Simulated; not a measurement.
End structure of a constructed model of the (0001) surface of hcp Co, ferromagnetic, a pseudomorphic layer of Cu in the other hollow (bottom of the slab: a bare face, its two planes held):

```
CELL_PARAMETERS angstrom
      2.49292     0.00000     0.00000
     -1.24646     2.15893     0.00000
      0.00000     0.00000    28.50000
ATOMIC_POSITIONS crystal
  Co 0.66667 0.33333 0.28305
  Co 0.33333 0.66667 0.35380
  Co 0.66667 0.33333 0.42535
  Co 0.33333 0.66667 0.49561
  Co 0.66667 0.33333 0.56712
  Co 0.33333 0.66667 0.63639
  Cu 0.00000 0.00000 0.71090
```

Slab: 7 atoms, 12.4 Å thick at the start with caps and adatoms (thin: gaps and levels are the slab's own); k 17x17x1, smearing 0.1 eV, dipole-corrected; 2 atoms held, the rest relaxed; held to the start's symmetry, so lower structures may exist; spin-polarised, ending with about 9.9 μB a cell; orders that need a larger cell were not tried, no spin-orbit, no U. In PBE it is, or lies within 0.01 eV a 1x1 cell of, the lowest of the 2 structures of its composition computed so far; subsurface sites and larger cells were not tried.

Q: Estimate the work function of the top face that PBE returns for this input.

A: 4.90 eV
